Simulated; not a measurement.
Base system: CrPdO₂ (space group R-3m, No. 166; a = 2.916 Å, c = 17.949 Å (hexagonal axes); ferromagnetic; a cell from a computed database, its experimental status unchecked; relaxed with 0.1 eV smearing). Axes: x lies along a and z along c of the hexagonal cell.

Calculations: PBEsol (PAW; 420 eV plane waves; no spin-orbit coupling).

Before the change:

```
Quantity                    Result
-------------------  -------------
Magnetic state       ferromagnetic
Largest site moment        2.24 μB
```

Now apply this change: the cell is stretched by 0.53 % along x with no lateral relaxation; the atoms relax in the strained cell.

**Question.** Predict the new stress, magnetic state and largest site moment.

**Answer.** The stress (xx, yy, zz, yz, xz, xy; compression positive) is (-1.4, -0.6, -0.8, 0.0, 0.0, 0.0) GPa; the magnetic state stays ferromagnetic; the largest site moment remains 2.24 μB.

Stability against distortions was not tested. No Hubbard U is applied and the magnetic state is the run's own (CrPdO2 ferromagnetic); other magnetic orders, which need larger cells, were not tried and can change the stress and moments.
